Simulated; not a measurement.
Base system: InSb in the zinc blende structure (space group F-43m, No. 216; a = 6.635 Å). Axes: x, y, z lie along the cube axes.

Method: PBE, spin-orbit coupling left out.

Base values:

Pressure: 0.0 GPa
Volume per atom: 36.51 Å³
Band gap: zero

Perturbation: compressive biaxial strain of 2.50 % in the plane normal to [111], as in epitaxy on a mismatched substrate; the out-of-plane cell vector and the atoms relax.

Question: Estimate the effect on the pressure.

Answer: The pressure (mean of the normal stresses, compression positive) goes from zero to 1.5 GPa.

Question: How does this affect the volume per atom?

Answer: The volume per atom drops by 1.30 Å³, from 36.51 Å³ to 35.21 Å³.

Question: What does the calculation give for the energy relative to the base after the change?

Answer: The energy rises by 12 meV/atom.

Question: Estimate the effect on the band gap.

Answer: The band gap is still zero.

Spin-orbit coupling, missing from the scalar runs, can matter with Sb. Whether these cells are dynamically stable was not tested. All final runs are without spin polarisation. The zero or small gap of InSb can change with the level of theory.
